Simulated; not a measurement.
Cost and result by functional for the adsorption energy of F on the 1x1 (100) surface of monoclinic ZrO2 (cut with top plane 2 O), one in a 1x1 cell, started at the site 'bridge O-O (span 5.4 Å)', in the program (plane waves, PAW). Single points on the PBE structure, on one kind of machine; costs are rough ratios of the slab run's core time (references not counted) to the cheapest single point. r2SCAN's cost holds its higher cutoff (500 against 420 eV). Differences are taken against r2SCAN for comparison alone: no measured value is at hand, so the table doesn't rank accuracy. The points keep PBE's geometry, so the relaxation of a polaron and the settling of charge on one site are left out.

Host crystal: monoclinic ZrO2, with a band gap (PBE, scalar-relativistic without spin-orbit coupling).

Slab: 25 atoms, 9.4 Å thick at the start under the adsorbate (thin: gaps and levels are the slab's own); k 4x4x1, smearing 0.01 eV, dipole-corrected; 12 atoms held, the rest relaxed; no symmetry held; spin-polarised, ending with about 1.0 μB a cell, a value that depends on the mesh; orders that need a larger cell were not tried, no spin-orbit, no U, no dispersion correction. The slab shows no gap over 0.04 eV on its mesh. At the end it is bonded to Zr. In PBE it is, or lies within 0.03 eV of, the lowest of the starts that converged. These notes are the PBE run's. r2SCAN: The program's check for a lower electronic state was not made. Adsorption energies are against ½ F2(g). A negative adsorption energy means that the adsorbate is more stable on the surface than in its reference.

```csv
functional,relative cost,adsorption energy (eV),less r2SCAN (eV)
RPBE,1,-1.55,0.22
r2SCAN,2,-1.76,0.00
PBE (the relaxed run's value),–,-1.62,0.14
```

The values span 0.22 eV, while the single points' costs differ by a factor of roughly 2. Differences are of unrounded values.

The program is a code for electronic structure.
